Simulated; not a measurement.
## How the cohesive energy of GeSb4Te7 (P-3m1, No. 164, 12 atoms in the cell; start mp-29641) moves with the method

No measured value is used here.

```json
[
 {"level (code)": "LDA", "value (eV/atom)": "(withheld)", "cell (Å³/atom)": "29.80"},
 {"level (code)": "PBE", "value (eV/atom)": "2.74", "cell (Å³/atom)": "33.10"},
 {"level (code)": "PBE-D3(BJ)", "value (eV/atom)": "3.17", "cell (Å³/atom)": "30.57"},
 {"level (code)": "r²SCAN+rVV10", "value (eV/atom)": "2.85", "cell (Å³/atom)": "31.73"}
]
```

Task: What belongs in the gaps?

Result: 
- LDA, value (eV/atom): 3.63

Free atoms are spin-polarised, in the lowest state found; at levels without +SOC their spin–orbit coupling is left out.  Density-functional levels without +SOC have no spin–orbit coupling, which shifts binding energies of heavy elements. LDA, PBE, PBE-D3(BJ), r²SCAN+rVV10: the relaxation could not lower the start's symmetry, so the cell can be a saddle point above a distorted one. Each level is taken at its own relaxed cell. PBE-D3(BJ): the run warned that an interatomic distance lies near a switch of the dispersion term, which can move the cell. Cutoffs differ between the levels. The program's density-functional and Hartree–Fock values are scalar-relativistic unless marked +SOC, with PAW data made under PBE.

A start named mp-… is a Materials Project structure, which need not be a measured phase.
